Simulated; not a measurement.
Consider interstitial S in hcp Ru, neutral cell. The step: one S atom jumps by itself; the atom moves 2.14 Å along (0.00, 0.00, -0.50) of the unit cell; the moving atom starts with neighbours 6 Ru at 2.13 Å and ends with 6 Ru at 2.13 Å. DFT values are from the program (plane-wave PAW, 420 eV unless said) in a cell of 36 host sites, spin-restricted, static, with no finite-size correction. Sites that were not tried may lie lower. For the PBE band: the program found a first-order saddle point.

```
Level                                                                                   Forward barrier (eV)  Cost of the band or of the saddle's single point
--------------------------------------------------------------------------------------  --------------------  ------------------------------------------------
CHGNet universal potential (has no charge state), its own band                                          1.96                                                 -
PBE, a 2×2×2 k-point mesh shifted by half a step along c, band relaxed                                  1.69                           roughly 70 core-minutes
PBE, a 4×4×4 k-point mesh shifted by half a step along c, same geometries                               1.56                       very roughly 8 core-minutes
r2SCAN at 500 eV, a 2×2×2 k-point mesh shifted by half a step along c, same geometries                   ___                     very roughly 2.2 core-minutes
```

Some entries are withheld; supply them.


- r2SCAN at 500 eV, a 2×2×2 k-point mesh shifted by half a step along c, same geometries, Forward barrier (eV): 1.70

The program is a quantum-chemistry and plane-wave code.
